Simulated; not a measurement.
## KZnF3: uniaxial strain ε_zz = +3.00 %

Consider KZnF3 in the cubic perovskite structure (space group Pm-3m, No. 221; a = 4.127 Å). Axes: x, y, z lie along the cube axes.

One thing is altered: the cell is stretched by 3.00 % along z with no lateral relaxation, atoms relaxed at fixed cell.

All numbers come from PBE, no spin-orbit coupling. k-mesh 8×8×8 (Γ-centred); smearing 0.05 eV (Fermi–Dirac).

```json
[
 {"quantity": "volume per atom", "base": "14.06 Å³", "changed": "14.48 Å³", "shift": "+0.42 Å³"},
 {"quantity": "shortest interatomic distance", "base": "2.064 Å", "changed": "2.064 Å", "shift": "0.000 Å"},
 {"quantity": "energy relative to the base (free energy F)", "base": "0 meV/atom", "changed": "+4.1 meV/atom", "shift": "+4.1 meV/atom"},
 {"quantity": "pressure (mean of the normal stresses, compression positive)", "base": "0.01 GPa", "changed": "-1.84 GPa", "shift": "-1.85 GPa"},
 {"quantity": "band gap", "base": "3.71 eV", "changed": "3.57 eV", "shift": "-0.14 eV"},
 {"quantity": "gap character", "base": "–", "changed": "indirect, M → Γ", "shift": "–"},
 {"quantity": "smallest direct gap", "base": "5.22 eV", "changed": "4.97 eV", "shift": "-0.257 eV"},
 {"quantity": "electron mass", "base": "0.44 mₑ (at Γ)", "changed": "0.44 mₑ (at Γ)", "shift": "–"},
 {"quantity": "stress (xx, yy, zz, yz, xz, xy; compression positive)", "base": "–", "changed": "(-1.30, -1.30, -2.94, 0.00, 0.00, 0.00) GPa", "shift": "–"}
]
```

Final structure:

```
KZnF3
1.0
    4.12746     0.00000     0.00000
    0.00000     4.12746     0.00000
    0.00000     0.00000     4.25129
K Zn F
1 1 3
Cartesian
  0.00000   0.00000   0.00000
  2.06373   2.06373   2.12564
  2.06373   0.00000   2.12564
  0.00000   2.06373   2.12564
  2.06373   2.06373   0.00000
```

Cost of the whole job for the changed cell (relaxation, final SCF and bands): roughly 30 core-seconds.

Masses are band curvatures over ±0.01 Å⁻¹ around the edge. Stability against distortions was not tested. Many cubic perovskites are stable only at high temperature; tilts and polar distortions were not tested. Labels are those of the standard path for the cell's own space group.
